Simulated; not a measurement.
# TaN under a change: biaxial strain +1.99 %, plane normal [001], relaxed out of plane

Consider TaN in the rock salt structure (space group Fm-3m, No. 225; a = 4.4175 Å; relaxed with 0.1 eV smearing). Axes: x, y, z lie along the cube axes.

Modification: tensile biaxial strain of 1.99 % in the plane normal to [001], as in epitaxy on a mismatched substrate; the out-of-plane cell vector and the atoms relax.

All numbers come from plane-wave PAW DFT at the PBE level (unnamed code 420 eV), scalar-relativistic without spin-orbit coupling. k-mesh 22×22×22 (Γ-centred); smearing 0.1 eV (Fermi–Dirac).

```json
[
 {"quantity": "shortest interatomic distance", "base": "2.209 Å", "changed": "2.192 Å", "shift": "-0.017 Å"},
 {"quantity": "energy relative to the base (free energy F)", "base": "0 meV/atom", "changed": "+19 meV/atom", "shift": "+19 meV/atom"},
 {"quantity": "pressure (mean of the normal stresses, compression positive)", "base": "0.0 GPa", "changed": "-9.2 GPa", "shift": "-9.2 GPa"},
 {"quantity": "band gap", "base": "zero", "changed": "zero", "shift": "–"},
 {"quantity": "out-of-plane strain", "base": "–", "changed": "-0.76 %", "shift": "–"},
 {"quantity": "ratio −ε⊥/ε∥", "base": "–", "changed": "0.38", "shift": "–"},
 {"quantity": "mean in-plane stress (compression positive)", "base": "–", "changed": "-13.8 GPa", "shift": "–"}
]
```

Final structure (turned so that z lies along the plane normal):

```yaml
crystal:
  lattice:
    - [3.18583, 0.00000, 0.00000]
    - [0.00000, 3.18583, 0.00000]
    - [1.59291, -1.59291, 2.19208]
  atoms:
    - { symbol: N, position: [0.00000, 0.00000, 0.00000] }
    - { symbol: Ta, position: [0.50000, 0.50000, 0.00000] }
```

Whether these cells are dynamically stable was not tested. The final runs are not spin-polarised. This is not the structure that TaN has at room temperature and ambient pressure.
